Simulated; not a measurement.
GaN (P6_3mc), PBE with spin-orbit coupling, rigid bands: Condition of this run: biaxial stress in the c plane of 12 GPa (compression positive) (the target of the relaxation). band gap 2.00 eV, N_c = 2.16e18 cm⁻³ and N_v = 7.49e19 cm⁻³ at 300 K, conductivity masses along x (a = (3.10, 0.00, 0.00) Å; b = (-1.55, 2.69, 0.00) Å; c = (0.00, 0.00, 5.25) Å) of 0.212 mₑ (electrons) and 1.12 mₑ (holes). Take k_BT = 0.02585 eV.

Problem. Find the intrinsic carrier density and the intrinsic Fermi level.

Solution. n_i = √(N_c N_v) exp(−E_g/2k_BT) = 1.27e19 × exp(−38.68) = 2.0e2 cm⁻³. The level lies (k_BT/2) ln(N_v/N_c) = 46 meV from mid-gap (positive towards the conduction band). Each 0.1 eV added to the gap lowers n_i by a factor of 6.9.

Problem. What thermal injection velocity √(2k_BT/πm) limits a ballistic channel along the direction named?

Solution. 1.17e7 cm/s for electrons and 5.08e6 cm/s for holes, a ratio of √(m_h/m_e) = 2.30, for dilute carriers.

Problem. A film of it is 3 nm thick, with its normal along the direction named. Estimate the confinement energies in an infinite well.

Solution. ħ²π²/(2m t²) = 0.376 eV·nm²/(m/mₑ × t²) gives 197 meV for electrons and 37.3 meV for holes, so the gap would widen to about 2.23 eV. Finite barriers and nonparabolic bands lower this, and with several valleys or bands the heaviest mass along the normal sets the lowest level, not this average.

Rigid, parabolic bands with the computed gap; masses take one relaxation time for all states. Geometry: cell and atoms relaxed with PBEsol.
